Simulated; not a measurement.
A structure of GaSe on PtSe2 (PtSe2 octahedral (1T); facing atoms over hollows or bridges; layers strained to one cell) off equilibrium:

```yaml
crystal:
  lattice:
    - [3.70673, 0.00000, 0.00000]
    - [-1.85337, 3.21013, 0.00000]
    - [0.00000, 0.00000, 28.52000]
  atoms:
    - { symbol: Se, position: [0.66667, 0.33333, 0.31557] }
    - { symbol: Pt, position: [0.00000, 0.00000, 0.36150] }
    - { symbol: Se, position: [0.33333, 0.66667, 0.40743] }
    - { symbol: Se, position: [0.00000, 0.00000, 0.51613] }
    - { symbol: Ga, position: [0.66667, 0.33333, 0.55715] }
    - { symbol: Ga, position: [0.66667, 0.33333, 0.64341] }
    - { symbol: Se, position: [0.00000, 0.00000, 0.68443] }
```

Calculation: PBE+D3(BJ) (plane waves to 420 eV, PAW). Spin–orbit coupling is left out. Its k-point mesh 9×9×1, Fermi–Dirac width 0.01 eV. A dipole correction is on.

Question: What forces act on the atoms (eV/Å, in the order given)?

Answer: 
```csv
atom,Fx,Fy,Fz
Se1,0.000,0.000,-0.178
Pt2,0.000,0.000,0.070
Se3,0.000,0.000,0.156
Se4,0.000,0.000,-0.346
Ga5,0.000,0.000,0.401
Ga6,0.000,0.000,-0.439
Se7,0.000,0.000,0.335
```
